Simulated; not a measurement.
Given:

```xyz
6
Lattice="3.3049 0.0000 0.0000 -1.6525 2.8621 0.0000 0.0000 0.0000 13.0914" Properties=species:S:1:pos:R:3 pbc="T T T"
Mo     0.0000     1.9081     3.2729
Mo     1.6525     0.9540     9.8186
Se     0.0000     1.9081     8.1643
Se     1.6525     0.9540     1.6186
Se     1.6525     0.9540     4.9271
Se     0.0000     1.9081    11.4728
```

No spin polarisation.

Hole doping at 3.0×10^21 cm⁻³ (0.371 per cell), with a uniform compensating background at fixed cell and a 300 K Fermi–Dirac width.

The values are results of r2SCAN+rVV10 (plane waves to 500 eV, PAW, scalar-relativistic without spin-orbit coupling), earlier PAW set, not measurements. Settings: 16×16×4 k-points, 0.0259 eV Fermi–Dirac smearing.

Question: Predict the gap between the host's bands and Fermi level from band edge.

Answer: 
* **Gap between the host's bands**: 1.01 eV
* **Fermi level relative to the doped band's edge (positive inside the band; to 0.05 eV)**: +0.55 eV

Carriers are added with a uniform compensating background; total energy and stress of such cells depend on the potential's zero and are not compared; many-body gap narrowing is missing at this level. Whether these cells are dynamically stable was not tested. The cell was made from MoSe₂ in the 2H-MoS2 type structure (space group P6_3/mmc, No. 194; layered, stacked along the Cartesian z axis) by this change: holes 3.0×10^21 cm⁻³.

The program is a code for electronic structure.
